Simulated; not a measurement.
Starting structure for the (113) surface of silicon, 1 pair of surface atoms bonded, C on one of 4 atoms under the surface, no caps (bottom of the slab: built like the top, H on every dangling bond, free).

```
CELL_PARAMETERS angstrom
      7.73575     0.00000     0.00000
      1.93394     6.41414     0.00000
      0.00000     0.00000    31.50000
ATOMIC_POSITIONS crystal
  Si 0.10077 0.00000 0.30095
  Si 0.39923 0.00000 0.30095
  Si 0.40909 0.36364 0.31404
  Si 0.90909 0.36364 0.31404
  Si 0.13636 0.45455 0.35331
  Si 0.63636 0.45455 0.35331
  Si 0.54545 0.81818 0.36640
  Si 0.04545 0.81818 0.36640
  Si 0.27273 0.90909 0.40567
  Si 0.77273 0.90909 0.40567
  Si 0.68182 0.27273 0.41876
  Si 0.18182 0.27273 0.41876
  Si 0.40909 0.36364 0.45803
  Si 0.90909 0.36364 0.45803
  Si 0.81818 0.72727 0.47111
  Si 0.31818 0.72727 0.47111
  Si 0.54545 0.81818 0.51038
  Si 0.04545 0.81818 0.51038
  Si 0.95455 0.18182 0.52347
  Si 0.45455 0.18182 0.52347
  Si 0.68182 0.27273 0.56274
  Si 0.18182 0.27273 0.56274
  Si 0.09091 0.63636 0.57583
  Si 0.59091 0.63636 0.57583
  Si 0.81818 0.72727 0.61510
  Si 0.31818 0.72727 0.61510
  Si 0.22727 0.09091 0.62819
  Si 0.72727 0.09091 0.62819
  C  0.95455 0.18182 0.66746
  Si 0.45455 0.18182 0.66746
  Si 0.36364 0.54545 0.68055
  Si 0.86364 0.54545 0.68055
  Si 0.09091 0.63636 0.71981
  Si 0.59091 0.63636 0.71981
  Si 0.39923 0.00000 0.74243
  Si 0.10077 0.00000 0.72338
  H  0.06183 0.93987 0.25757
  H  0.46823 0.93987 0.25757
  H  0.38069 0.47724 0.27315
  H  0.88069 0.47724 0.27315
```

All values below come from PBE (plane waves to 420 eV, PAW).

Slab: 40 atoms, 15.3 Å thick at the start with caps and adatoms; k 4x5x1, smearing 0.025 eV, dipole-corrected; 4 atoms held, the rest relaxed; no symmetry held; no spin, no spin-orbit, no U. Held atoms (counted from 1): 17, 18, 19, 20.

Task: Which atoms move most when this structure relaxes, how far, and what energy is gained?

Result: the energy falls by 3.52 eV; 1 Si–Si bonds formed. In PBE it lies 0.46 eV a 1x1 cell over the lowest computed structure of the same composition (1 pair of surface atoms bonded, C on one of 4 surface atoms, no caps). Moves over a fifth of the largest (Å, atoms counted from 1):

| atom | Δx | Δy | Δz |
|---|---|---|---|
| Si36 | -0.06 | -0.34 | -0.82 |
| Si34 | -0.05 | 0.11 | -0.67 |
| Si35 | -0.04 | -0.18 | -0.55 |
| Si32 | 0.04 | -0.40 | -0.15 |
| H37 | -0.20 | -0.15 | 0.24 |
| Si28 | 0.27 | -0.01 | 0.14 |
| H38 | 0.13 | -0.16 | 0.20 |
| Si31 | -0.15 | -0.17 | -0.05 |
| C29 | 0.07 | -0.04 | -0.18 |

Path of the relaxation:

```tsv
step	E − E_final (eV)	largest force component (eV/Å)
1	3.520	2.494
2	1.775	2.106
3	0.737	1.195
4	0.267	0.509
5	0.057	0.139
6	0.003	0.071
7	0.001	0.027
8	0.000	0.012
```
